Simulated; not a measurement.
Base system: Li in the bcc (W type) structure (space group Im-3m, No. 229; a = 3.435 Å; relaxed with 0.1 eV smearing). Axes: x, y, z lie along the cube axes.

(Cell as relaxed with PBE.)

Levels (PAW, earlier PAW set): PBE (420 eV, no spin-orbit coupling); r2SCAN (500 eV, no spin-orbit coupling).

Each level relaxes its own structure.

```tsv
base	PBE	r2SCAN
volume per atom	20.26 Å³	21.00 Å³
lattice parameter a	343.5 pm	347.6 pm
band gap	zero	zero
```

Perturbation: a pure shear with ε_xz = ε_zx = 0.0063, atoms relaxed at fixed cell.

```csv
quantity,PBE,r2SCAN
shortest interatomic distance,296.2 pm,[?]
energy relative to the base (free energy F),+0.1 meV/atom,[?]
"pressure (mean of the normal stresses, compression positive)",0.0 GPa,[?]
```

Problem. Given the PBE results, estimate those of r2SCAN.

Solution. 
- shortest interatomic distance, r2SCAN: 299.8 pm
- energy relative to the base (free energy F), r2SCAN: +0.1 meV/atom
- pressure (mean of the normal stresses, compression positive), r2SCAN: 0.0 GPa

PBE's shortest interatomic distance lies 3.6 pm below r2SCAN's (1.2 %); the two agree on the energy relative to the base and pressure. Neither level is exact; r2SCAN is the comparison here, not a measurement.

The cells carry an imposed strain or load. Stability against distortions was not tested.
